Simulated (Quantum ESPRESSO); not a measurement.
# Quantum ESPRESSO run on Ti3Ag (Pm-3m, 4 atoms in the cell): self-consistent single point

Method of the run: PBEsol, PseudoDojo standard norm-conserving (PBESOL) pseudopotentials (plane waves; Quantum ESPRESSO 7.5).

The input file:

```fortran
&CONTROL
   calculation = 'scf'
   prefix = 'ti3ag'
   outdir = './tmp'
   pseudo_dir = './'
   tprnfor = .true.
   tstress = .true.
/
&SYSTEM
   ibrav = 0
   nat = 4
   ntyp = 2
   ecutwfc = 85
   occupations = 'smearing'
   smearing = 'gauss'
   degauss = 0.0099958
/
&ELECTRONS
   conv_thr = 1.0d-10
/
ATOMIC_SPECIES
Ti    47.8670  Ti.upf
Ag   107.8682  Ag.upf
ATOMIC_POSITIONS {crystal}
Ti    0.50000000    0.50000000    0.00000000
Ti    0.00000000    0.50000000    0.50000000
Ti    0.50000000    0.00000000    0.50000000
Ag    0.00000000    0.00000000    0.00000000
K_POINTS {automatic}
6 6 6  0 0 0
CELL_PARAMETERS {angstrom}
   4.09881000     0.00000000     0.00000000
   0.00000000     4.09881000     0.00000000
   0.00000000     0.00000000     4.09881000
```

Log, with long lists cut:

```
     Message from routine setup:
     using ibrav=0 with symmetry is DISCOURAGED, use correct ibrav instead
     G-vector sticks info
     --------------------
     sticks:   dense  smooth     PW     G-vecs:    dense   smooth      PW
     Sum        1617    1617    481                49173    49173    7689

     bravais-lattice index     =            0
     lattice parameter (alat)  =       7.7456  a.u.
     unit-cell volume          =     464.6971 (a.u.)^3
     number of atoms/cell      =            4
     number of atomic types    =            2
     number of electrons       =        55.00
     number of Kohn-Sham states=           34
     kinetic-energy cutoff     =      85.0000  Ry
     charge density cutoff     =     340.0000  Ry
     scf convergence threshold =      1.0E-10
     mixing beta               =       0.7000
     number of iterations used =            8  plain     mixing
     Exchange-correlation= PBESOL
                           (   1   4  10   8   0   0   0)

     crystal axes: (cart. coord. in units of alat)
               a(1) = (   1.000000   0.000000   0.000000 )
               a(2) = (   0.000000   1.000000   0.000000 )
               a(3) = (   0.000000   0.000000   1.000000 )

     reciprocal axes: (cart. coord. in units 2 pi/alat)
               b(1) = (  1.000000  0.000000  0.000000 )
               b(2) = (  0.000000  1.000000  0.000000 )
               b(3) = (  0.000000  0.000000  1.000000 )

     ./Ti.upf
     Pseudo is Norm-conserving + core correction, Zval = 12.0
     Using radial grid of 1586 points,  6 beta functions with:

     ./Ag.upf
     Pseudo is Norm-conserving + core correction, Zval = 19.0
     Using radial grid of 1538 points,  6 beta functions with:

     atomic species   valence    mass     pseudopotential
     Ti               12.00    47.86700     Ti( 1.00)
     Ag               19.00   107.86820     Ag( 1.00)

     48 Sym. Ops., with inversion, found

   Cartesian axes

     site n.     atom                  positions (alat units)
         1        Ti     tau(   1) = (   0.5000000   0.5000000   0.0000000  )
         2        Ti     tau(   2) = (   0.0000000   0.5000000   0.5000000  )
         3        Ti     tau(   3) = (   0.5000000   0.0000000   0.5000000  )
         4        Ag     tau(   4) = (   0.0000000   0.0000000   0.0000000  )

     number of k points=    20  Gaussian smearing, width (Ry)=  0.0100
                       cart. coord. in units 2pi/alat
        k(    1) = (   0.0000000   0.0000000   0.0000000), wk =   0.0092593
        k(    2) = (   0.0000000   0.0000000   0.1666667), wk =   0.0555556
        k(    3) = (   0.0000000   0.0000000   0.3333333), wk =   0.0555556
   [... 17 lines left out ...]

     Dense  grid:    49173 G-vectors     FFT dimensions: (  45,  45,  45)

     Initial potential from superposition of free atoms

     starting charge      54.9951, renormalised to      55.0000

     Self-consistent Calculation

     iteration #  1     ecut=    85.00 Ry     beta= 0.70
     Davidson diagonalization with overlap
     ethr =  1.00E-02,  avg # of iterations =  2.7

     total energy              =    -664.59865618 Ry
     estimated scf accuracy    <       1.36952955 Ry

     iteration #  2     ecut=    85.00 Ry     beta= 0.70
     Davidson diagonalization with overlap
     ethr =  2.49E-03,  avg # of iterations =  4.5

     total energy              =    -665.11368038 Ry
     estimated scf accuracy    <       4.43632036 Ry

     iteration #  3     ecut=    85.00 Ry     beta= 0.70
     Davidson diagonalization with overlap
     ethr =  2.49E-03,  avg # of iterations =  3.6

     total energy              =    -665.49759019 Ry
     estimated scf accuracy    <       0.29875835 Ry

   [... 8 blocks of this kind left out ...]

     iteration # 12     ecut=    85.00 Ry     beta= 0.70
     Davidson diagonalization with overlap
     ethr =  1.98E-11,  avg # of iterations =  5.3

     total energy              =    -665.58165546 Ry
     estimated scf accuracy    <          1.5E-10 Ry

     iteration # 13     ecut=    85.00 Ry     beta= 0.70
     Davidson diagonalization with overlap
     ethr =  2.65E-13,  avg # of iterations =  7.0

     End of self-consistent calculation

          k = 0.0000 0.0000 0.0000 (  6187 PWs)   bands (ev):

   -78.1610 -42.2254 -42.0971 -42.0971 -41.6203 -41.6203 -41.6203 -18.7514
   -18.7514 -18.7514 -18.5023 -18.5023 -18.5023 -18.2725 -18.2725 -18.2725
     7.6070   8.7843   8.7843   9.1685   9.1685   9.1685  11.4793  13.7719
    13.7719  13.7719  14.2213  14.2213  16.5673  16.5673  16.5673  16.7035
    16.7035  16.7035

          k = 0.0000 0.0000 0.1667 (  6143 PWs)   bands (ev):

   -78.1610 -42.2187 -42.1052 -42.0970 -41.6203 -41.6203 -41.6189 -18.7341
   -18.7341 -18.7258 -18.5083 -18.5083 -18.5048 -18.3051 -18.2848 -18.2848
     7.8970   8.8541   8.9035   9.1962   9.2199   9.2199  11.6207  13.7520
    13.7832  13.8022  13.8022  14.3634  15.6392  15.6392  16.0969  16.4953
    17.0358  17.0434

   [... 18 blocks of this kind left out ...]

     the Fermi energy is    14.2875 ev

!    total energy              =    -665.58165546 Ry
     estimated scf accuracy    <          1.5E-11 Ry
     smearing contrib. (-TS)   =      -0.00497746 Ry
     internal energy E=F+TS    =    -665.57667800 Ry

     The total energy is F=E-TS. E is the sum of the following terms:
     one-electron contribution =    -261.69564929 Ry
     hartree contribution      =     152.19859020 Ry
     xc contribution           =     -97.73527224 Ry
     ewald contribution        =    -458.34434667 Ry

     convergence has been achieved in  13 iterations

     Forces acting on atoms (cartesian axes, Ry/au):

     atom    1 type  1   force =     0.00000000    0.00000000    0.00000000
   [... zero for the other atoms too ...]

     Total force =     0.000000     Total SCF correction =     0.000000

          total   stress  (Ry/bohr**3)                   (kbar)     P=      -52.19
  -0.00035476   0.00000000   0.00000000          -52.19        0.00        0.00
   0.00000000  -0.00035476   0.00000000            0.00      -52.19        0.00
   0.00000000   0.00000000  -0.00035476            0.00        0.00      -52.19

   JOB DONE.
```

The run converged in 13 iterations.

The starting cell comes from a database of computed structures (which also holds hypothetical and non-ambient phases and stackings), without a prior relaxation at this level. Spin polarisation is off. With a pressure of about -5 GPa the cell is away from its equilibrium volume at this level.

Cost on one core of a shared machine: roughly 50 s.
